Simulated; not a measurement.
## Hypothetical diamond V: magnetic orders

Base system: V in the diamond structure (space group Fd-3m, No. 227; ferromagnetic; a hypothetical phase, not in the database extracts checked).

```
V
1.0
    0.00000     2.68120     2.68120
    2.68120     0.00000     2.68120
    2.68120     2.68120     0.00000
V
2
Direct
  0.75000   0.75000   0.75000
  0.50000   0.50000   0.50000
```

Each order is relaxed in cell and atoms; arrows give the starting signs on the magnetic atoms. The ↑↓↑↓ start left the diamond structure during relaxation and ended as non-magnetic simple hexagonal V (P6/mmm, one atom per primitive cell), so its energy relative to the base is mainly that of a change of structure, not of magnetic order. The ↑↓ start went over to the ferromagnetic state of the base.

Method: PBEsol/PAW, without spin-orbit coupling.

Notes on the quantities. energy relative to the base: σ→0; to 0.01 eV only: unlike meshes or grids.

| variant | shortest interatomic distance | energy relative to the base |
|---|---|---|
| base | 2.322 Å | 0.00 eV/atom |
| non-magnetic | 2.245 Å | +0.03 eV/atom |
| ↑↓↑↓ start, q = (0, 1/2, 1/2), 4 atoms | … | … |
| ↑↓ start, q = (0, 0, 0), 2 atoms | 2.322 Å | 0.00 eV/atom |

Question: Some entries are withheld; estimate them.

Answer: 
- ↑↓↑↓ start, q = (0, 1/2, 1/2), 4 atoms, shortest interatomic distance: 2.387 Å
- ↑↓↑↓ start, q = (0, 1/2, 1/2), 4 atoms, energy relative to the base: -1.95 eV/atom

Other magnetic orders of this hypothetical phase were not ruled out. No phonon test of stability was made. Seeded moments were not kept for ↑↓↑↓ start, q = (0, 1/2, 1/2), 4 atoms and ↑↓ start, q = (0, 0, 0), 2 atoms. Spin-polarised in the final run: base and ↑↓ start, q = (0, 0, 0), 2 atoms; the other runs are not.
